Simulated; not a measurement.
Starting structure for a constructed model of the (100) surface of bcc Fe, ferromagnetic, a layer of Mo in place of the second plane (bottom of the slab: a bare face, its two planes held).

```yaml
crystal:
  lattice:
    - [2.83070, 0.00000, 0.00000]
    - [0.00000, 2.83070, 0.00000]
    - [0.00000, 0.00000, 23.50000]
  atoms:
    - { symbol: Fe, position: [0.50000, 0.50000, 0.34381] }
    - { symbol: Fe, position: [0.00000, 0.00000, 0.40404] }
    - { symbol: Fe, position: [0.50000, 0.50000, 0.46427] }
    - { symbol: Fe, position: [0.00000, 0.00000, 0.52450] }
    - { symbol: Mo, position: [0.50000, 0.50000, 0.59034] }
    - { symbol: Fe, position: [0.00000, 0.00000, 0.65619] }
```

Calculation: PBE (plane waves to 420 eV, PAW).

Set-up: 6 atoms, 7.3 Å thick at the start (thin: gaps and levels are the slab's own); mesh 13x13x1; 0.1 eV smearing; dipole correction on; 2 atoms held, the rest relaxed; symmetry of the start imposed; spin-polarised, no spin-orbit, no U. Held atoms (counted from 1): 1, 2.

**Question.** Which atoms move most when this structure relaxes, how far, and what energy is gained?

**Answer.** the energy falls by 0.042 eV. The run ends with a moment of 11.9 μB a cell. It is one candidate, not shown to be the stable structure of the face. Moves over a fifth of the largest (Å, atoms counted from 1):

| atom | Δx | Δy | Δz |
|---|---|---|---|
| Fe6 | 0.00 | 0.00 | 0.19 |
| Mo5 | 0.00 | 0.00 | 0.15 |
| Fe3 | 0.00 | 0.00 | 0.05 |
| Fe4 | 0.00 | 0.00 | 0.05 |

Path of the relaxation:

| step | E − E_final (eV) | largest force component (eV/Å) |
|---|---|---|
| 1 | 0.042 | 0.480 |
| 2 | 0.006 | 0.166 |
| 3 | 0.000 | 0.034 |
| 4 | 0.000 | 0.007 |
